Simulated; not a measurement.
Model: Si(100) 2x1 dimer surface, one row of 4 dimers, 5 layers, bottom layer H-capped and fixed, every top atom capped by H; cell 7.7 x 15.3 Å; about 5 Å thick over the host's atoms, 24 atoms held; the lower dihydride is canted and the layers over it are shifted sideways by a few tenths of an Å, alike in all states. These are PBE-D3(BJ) (plane waves to 420 eV, PAW) values and carry that method's errors. k mesh 2 x 1 x 1. Some slab states were started with spin and the others were run without it. A thicker slab, a larger cell or a denser mesh can move such energies by a tenth of an eV or more. No zero-point or entropy terms are included. Each state was relaxed from one prepared geometry.

One Cl a cell is brought to Si(100)-2x1:H. Relaxed result near the molecule:

| atom | x (Å) | y (Å) | z (Å) |
|---|---|---|---|
| Si(35) | 3.828 | 11.751 | 8.161 |
| H(60) | 4.670 | 8.115 | 8.973 |
| H(63) | 4.700 | 12.838 | 8.695 |
| Cl(c0) | 3.564 | 10.595 | 9.932 |

Q: What is the adsorption energy against the free Cl and the slab before, and how much of it is dispersion?

A: -1.93 eV (negative: bound); the D3 term gives -0.23 eV of it, the free Cl being spin-polarised. Bonds to the surface: Si(35)-Cl(c0) 2.13 Å. This is no simple adsorption on the capped surface: Si(35) keeps its H and its dimer bond but has lost one of its two bonds to the Si layer below, so the energy includes the breaking of that Si-Si bond.
